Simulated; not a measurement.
ZnSe under load (space group Imm2), PBEsol with spin-orbit coupling, rigid bands. Condition of this run: uniaxial stress along [110] of -1 GPa (compression positive) (the target of the relaxation). Band gap 1.06 eV, N_c = 7.49e17 cm⁻³ and N_v = 1.23e19 cm⁻³ at 300 K, conductivity masses along z (a = (0.02, 2.84, 2.79) Å; b = (2.84, 0.02, 2.79) Å; c = (2.85, 2.85, 0.00) Å) of 0.0979 mₑ (electrons) and 0.598 mₑ (holes). Take k_BT = 0.02585 eV.

Find the intrinsic carrier density and the intrinsic Fermi level.

n_i = √(N_c N_v) exp(−E_g/2k_BT) = 3.04e18 × exp(−20.50) = 3.8e9 cm⁻³. The level lies (k_BT/2) ln(N_v/N_c) = 36 meV from mid-gap (positive towards the conduction band). Each 0.1 eV added to the gap lowers n_i by a factor of 6.9.

What thermal injection velocity √(2k_BT/πm) limits a ballistic channel along the direction named?

1.72e7 cm/s for electrons and 6.96e6 cm/s for holes, a ratio of √(m_h/m_e) = 2.47, for dilute carriers.

Rigid bands with the computed gap, which PBEsol puts far too low for ZnSe, so the real n_i is many orders of magnitude smaller; masses take one relaxation time for all states.
